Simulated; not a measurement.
# PBE against r2SCAN: TaC, isotropic strain −3.44 %

Take TaC in the rock salt structure (space group Fm-3m, No. 225; a = 4.4759 Å; relaxed with 0.1 eV smearing) as the base.

(Cell as relaxed with PBE.)

Levels (PAW): PBE (420 eV, no spin-orbit coupling); r2SCAN (500 eV, no spin-orbit coupling).

Each level relaxes its own structure.

```json
[
 {"base": "volume per atom", "PBE": "11.21 Å³", "r2SCAN": "11.11 Å³"},
 {"base": "lattice parameter a", "PBE": "4.476 Å", "r2SCAN": "4.462 Å"},
 {"base": "band gap", "PBE": "zero", "r2SCAN": "zero"}
]
```

Now apply this change: every lattice vector is shortened by 3.44 %, atoms relaxed at fixed cell.

```tsv
quantity	PBE	r2SCAN
pressure	42.4 GPa	?
energy relative to the base (free energy F)	+135 meV/atom	?
```

Problem. Predict the r2SCAN column.

Solution. 
- pressure, r2SCAN: 44.2 GPa
- energy relative to the base (free energy F), r2SCAN: +140 meV/atom

PBE's pressure lies 1.8 GPa below r2SCAN's; PBE's energy relative to the base lies 4.7 meV/atom below r2SCAN's. Neither level is exact; r2SCAN is the comparison here, not a measurement.

No phonon test of stability was made. The final runs are not spin-polarised. An odd electron count without spin: TaC.
